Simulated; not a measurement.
Starting structure for SiH3 on the 1x1 (10-10) surface of wurtzite AlN (cut with top plane Al + N), one in a 2x1 cell, started at the site 'hollow Al'.

```yaml
crystal:
  lattice:
    - [6.26051, 0.00000, 0.00000]
    - [0.00000, 5.01816, 0.00000]
    - [0.00000, 0.00000, 28.50000]
  atoms:
    - { symbol: Al, position: [0.25000, 0.02241, 0.35083] }
    - { symbol: Al, position: [0.75000, 0.02241, 0.35083] }
    - { symbol: N, position: [0.25000, 0.37314, 0.34316] }
    - { symbol: N, position: [0.75000, 0.37314, 0.34316] }
    - { symbol: Al, position: [0.00000, 0.48987, 0.37024] }
    - { symbol: Al, position: [0.50000, 0.48987, 0.37024] }
    - { symbol: N, position: [0.00000, 0.87145, 0.37292] }
    - { symbol: N, position: [0.50000, 0.87145, 0.37292] }
    - { symbol: Al, position: [0.00000, 0.99850, 0.43815] }
    - { symbol: Al, position: [0.50000, 0.99850, 0.43815] }
    - { symbol: N, position: [0.00000, 0.37756, 0.43675] }
    - { symbol: N, position: [0.50000, 0.37756, 0.43675] }
    - { symbol: Al, position: [0.25000, 0.49439, 0.46754] }
    - { symbol: Al, position: [0.75000, 0.49439, 0.46754] }
    - { symbol: N, position: [0.25000, 0.87668, 0.46832] }
    - { symbol: N, position: [0.75000, 0.87668, 0.46832] }
    - { symbol: Al, position: [0.25000, 0.99439, 0.53246] }
    - { symbol: Al, position: [0.75000, 0.99439, 0.53246] }
    - { symbol: N, position: [0.25000, 0.37668, 0.53168] }
    - { symbol: N, position: [0.75000, 0.37668, 0.53168] }
    - { symbol: Al, position: [0.00000, 0.49850, 0.56185] }
    - { symbol: Al, position: [0.50000, 0.49850, 0.56185] }
    - { symbol: N, position: [0.00000, 0.87756, 0.56325] }
    - { symbol: N, position: [0.50000, 0.87756, 0.56325] }
    - { symbol: Al, position: [0.00000, 0.98987, 0.62976] }
    - { symbol: Al, position: [0.50000, 0.98987, 0.62976] }
    - { symbol: N, position: [0.00000, 0.37145, 0.62708] }
    - { symbol: N, position: [0.50000, 0.37145, 0.62708] }
    - { symbol: Al, position: [0.25000, 0.52241, 0.64917] }
    - { symbol: Al, position: [0.75000, 0.52241, 0.64917] }
    - { symbol: N, position: [0.25000, 0.87314, 0.65684] }
    - { symbol: N, position: [0.75000, 0.87314, 0.65684] }
    - { symbol: Si, position: [0.12500, 0.12230, 0.70456] }
    - { symbol: H, position: [0.34862, 0.12230, 0.72210] }
    - { symbol: H, position: [0.01319, 0.36390, 0.72210] }
    - { symbol: H, position: [0.01319, 0.88068, 0.72210] }
```

All values below come from PBE (plane waves to 420 eV, PAW).

Model: 36-atom slab, 8.9 Å thick at the start under the adsorbate (thin: gaps and levels are the slab's own), 3x4x1 mesh, Fermi-Dirac 0.01 eV, dipole correction, 16 atoms held, the rest relaxed; no symmetry held; spin-polarised, no spin-orbit, no U, no dispersion correction. Held atoms (counted from 1): 1, 2, 3, 4, 5, 6, 7, 8, 9, 10, 11, 12, 13, 14, 15, 16.

Which atoms move most when this structure relaxes, how far, and what energy is gained?

the energy falls by 2.72 eV. At the end its Si is bonded to a surface N (1.79 Å); the nearest Al is 2.90 Å away. In PBE it is, or lies within 0.03 eV of, the lowest of the starts that converged. Moves over a fifth of the largest (Å, atoms counted from 1):

| atom | Δx | Δy | Δz |
|---|---|---|---|
| H36 | 0.65 | -0.93 | 0.56 |
| Si33 | 0.57 | -0.90 | 0.48 |
| H35 | 0.31 | -0.99 | 0.21 |
| H34 | 0.47 | -0.64 | 0.66 |
| Al29 | 0.04 | -0.18 | 0.29 |

Path of the relaxation:

```
step  E − E_final (eV)
----  ----------------
1                2.715
3                0.989
4                0.733
6                0.365
8                0.118
10               0.019
11               0.005
14               0.000
```
